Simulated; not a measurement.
# Several settings converged on a (111) slab of CaPt2 (cut from a parent of space group no. 227; 12 atoms in the cell)

```yaml
crystal:
  lattice:
    - [5.39004, 0.00000, 0.00000]
    - [2.69502, 4.66791, 0.00000]
    - [0.00000, 0.00000, 21.15159]
  atoms:
    - { symbol: Ca, position: [0.47671, 0.47671, 0.38296] }
    - { symbol: Ca, position: [0.14338, 0.14338, 0.33094] }
    - { symbol: Ca, position: [0.81005, 0.81005, 0.59103] }
    - { symbol: Ca, position: [0.47671, 0.47671, 0.53901] }
    - { symbol: Pt, position: [0.97671, 0.97671, 0.46099] }
    - { symbol: Pt, position: [0.97671, 0.47671, 0.46099] }
    - { symbol: Pt, position: [0.47671, 0.97671, 0.46099] }
    - { symbol: Pt, position: [0.81005, 0.81005, 0.35695] }
    - { symbol: Pt, position: [0.31005, 0.31005, 0.66906] }
    - { symbol: Pt, position: [0.31005, 0.81005, 0.66906] }
    - { symbol: Pt, position: [0.81005, 0.31005, 0.66906] }
    - { symbol: Pt, position: [0.14338, 0.14338, 0.56502] }
```

Base method: PBEsol, default PAW files made with PBE (plane waves).

Base settings: basis.ecutwfc = 420 eV; kpoints.mp_grid.grid = 5 5 1; hamiltonian.xc = pbesol; hamiltonian.pseudopotentials = {kind: paw} (the program's default PAW files); scf.occupations.method = gaussian; scf.occupations.width = 0.1 eV.

The count of work is k-points × plane waves × bands × iterations; it is no time. Core times come from one kind of shared machine, to one figure; runs under 30 s give none.

**The vacuum**

The mesh stays at the base's, so the ladder's end is converged at best in this setting alone.

Only quantities that move along the ladder and can be compared are tabulated.

```csv
vacuum between outermost atoms (Å),free energy less the last step's (meV/atom),largest difference of a force vector from the last step's (eV/Å),count of work / last
3.0,-146.95,1.077,0.25
4.0,-43.85,0.607,0.33
5.0,-12.33,0.244,0.36
6.0,-6.07,0.124,0.39
7.0,-4.41,0.081,0.42
8.0,-3.50,0.060,0.45
10.0,-2.35,0.038,0.51
12.0,-1.65,0.026,0.57
14.0,-1.20,0.019,0.63
17.0,-0.76,0.012,0.71
20.0,-0.48,0.007,0.73
25.0,-0.18,0.003,0.87
30.0,0.00,0.000,1.0
```

Smallest vacuum between outermost atoms (Å) that holds the free energy within 2 meV/atom of the last step, with all finer ones: 12.0; the step before is off by 2.3 meV/atom.

**The k-point mesh**

Only quantities that move along the ladder and can be compared are tabulated.

```csv
kpoints.mp_grid.grid,free energy less the last step's (meV/atom),largest difference of a force vector from the last step's (eV/Å),count of work / last,core time / last (rough)
2 2 1,-67.22,0.633,0.084,–
3 3 1,-35.93,0.326,0.081,–
4 4 1,3.83,0.074,0.12,–
5 5 1,6.28,0.084,0.14,0.1
6 6 1,0.37,0.132,0.21,0.2
7 7 1,-0.53,0.019,0.22,0.2
8 8 1,0.92,0.046,0.27,0.3
10 10 1,0.08,0.013,0.38,0.4
11 11 1,-0.62,0.016,0.43,0.5
13 13 1,0.13,0.007,0.57,0.6
16 16 1,-0.05,0.003,0.81,0.9
18 18 1,0.00,0.000,1.0,1
```

Coarsest kpoints.mp_grid.grid that holds the free energy within 5 meV/atom of the last step, with all finer ones: 6 6 1, at 0.21 of the last step's count of work and about 0.2 of the last step's time; the step before is off by 6.3 meV/atom.

**The depth of the slab**

On a (111) slab of CaPt2 (cut from a parent of space group no. 227; 6 atoms in the cell), and deeper slabs.

Surface energy = (E_slab − N e_bulk)/2A, with e_bulk from the bulk crystal on its finest mesh (120 k-points); errors per atom of slab and bulk, whose meshes differ, grow with N.

The mesh stays at the base's, so the ladder's end is converged at best in this setting alone.

Only quantities that move along the ladder and can be compared are tabulated.

| atoms | unrelaxed surface energy (J/m²) | count of work / last | core time / last (rough) |
|---|---|---|---|
| 6 | 1.842 | 0.090 | – |
| 12 | 1.828 | 0.25 | 0.1 |
| 18 | 1.772 | 0.49 | 0.4 |
| 24 | 1.787 | 0.76 | 0.7 |
| 30 | 1.789 | 1.0 | 1 |

Smallest size that holds the unrelaxed surface energy within 0.05 J/m² of the last step, with all finer ones: 12, at 0.25 of the last step's count of work and about 0.1 of the last step's time; the step before is off by 0.054 J/m².

On the base run: the starting cell comes from a database of computed structures (which also holds hypothetical and non-ambient phases and stackings), without a prior relaxation at this level. The slab is cut from that crystal, and its faces are unrelaxed. Its lattice was rescaled by up to half a per cent. Spin polarisation is off. The two faces of this cut differ, and no dipole correction was used. In the base run, forces exceed 1 eV/Å.

Keys are those of the program.
